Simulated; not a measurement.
Start of a relaxation of zinc blende ZnSe, (110) cell, strained to HgS (held in plane at the lattice of HgS):

```xyz
4
Lattice="4.2375 0.0000 0.0000 0.0000 5.9900 0.0000 0.0000 0.0000 3.9138" Properties=species:S:1:pos:R:3 pbc="T T T"
Zn     0.0000     0.0000     0.0000
Se     2.1187     1.4975     0.0000
Zn     2.1187     2.9950     1.9569
Se     0.0000     4.4925     1.9569
```

Level of theory: PBE (plane waves to 420 eV, PAW). Scalar-relativistic, without spin–orbit coupling. Its k-point mesh 7×5×8, Fermi–Dirac width 0.01 eV.

Held fixed: cell quantities a, b, angles; free forces relaxed under 0.01 eV/Å.

What does it relax into, and how much energy is released?

The energy falls by 0.016 eV, and the end has space group Imm2, which the start had and the run cannot lower.

```xyz
4
Lattice="4.2375 0.0000 0.0000 0.0000 5.9900 0.0000 0.0000 0.0000 3.9469" Properties=species:S:1:pos:R:3 pbc="T T T"
Zn     0.0000     0.0249     0.0000
Se     2.1187     1.4726     0.0000
Zn     2.1187     3.0199     1.9735
Se     0.0000     4.4676     1.9735
```
